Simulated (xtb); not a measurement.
xtb 6.7.1, GFN2-xTB: Mn(Br)(OH)(tmeda) (C[N]1(C)CC[N](C)(C)->[Mn]<-1([OH])[Br]), charge 0, multiplicity 6, 28 atoms. The geometry is a generated start, not checked to be a minimum at this level.

```json
{
  "run_flags": "--grad",
  "method": "GFN2-xTB",
  "--acc": "1 (default)",
  "--etemp (K)": "300 (default)",
  "basis_functions": "73",
  "valence_electrons": "71"
}
```

```xyz
28

Mn     0.9738     0.4785     1.4578
Br     3.0223     1.3116     0.8585
O      0.0997     0.2906     3.1177
H     -0.0219     0.4061     4.0544
C      1.8732    -2.0662    -0.3494
N      0.6116    -1.4030     0.0036
C     -0.2929    -2.4019     0.5755
C      0.0235    -0.8076    -1.2070
C     -1.0706     0.2195    -0.8976
N     -0.5622     1.3927    -0.1708
C      0.0751     2.3306    -1.1001
C     -1.6740     2.0778     0.4940
H      1.7118    -2.8428    -1.1078
H      2.3003    -2.5265     0.5406
H      2.5851    -1.3359    -0.7322
H     -0.5167    -3.1932    -0.1549
H      0.1735    -2.8512     1.4506
H     -1.2246    -1.9384     0.8934
H      0.8278    -0.3184    -1.7617
H     -0.4056    -1.5941    -1.8482
H     -1.8391    -0.2523    -0.2811
H     -1.5400     0.5289    -1.8446
H      0.9226     1.8605    -1.5946
H      0.4494     3.1908    -0.5473
H     -0.6394     2.6757    -1.8601
H     -1.2969     2.9643     1.0024
H     -2.1232     1.4203     1.2379
H     -2.4427     2.3838    -0.2293
```

Charge 0 and multiplicity 6 are set for this test and not shown to be the ground state. GFN-xTB has no spin term: --uhf 5 sets the occupations alone.

One run each on 1 thread. Values of broydamp tried: 0.02, 0.05, 0.1, 0.2, 0.4 (default), 0.6, 0.8, 1.

Task: Which value of broydamp needs the fewest SCC iterations, and what happens away from it?

Result: Fewest SCC iterations, within one of each other: 0.2 with 18, 0.4 (default) with 18, 0.6 with 17, 0.8 with 18. The count rises to 30 at 0.02. All converge to one solution.

| broydamp | SCC iterations | end |
|---|---|---|
| 0.02 | 30 | same solution |
| 0.05 | 27 | same solution |
| 0.1 | 21 | same solution |
| 0.2 | 18 | same solution |
| 0.4 (default) | 18 | same solution |
| 0.6 | 17 | same solution |
| 0.8 | 18 | same solution |
| 1 | 21 | same solution |
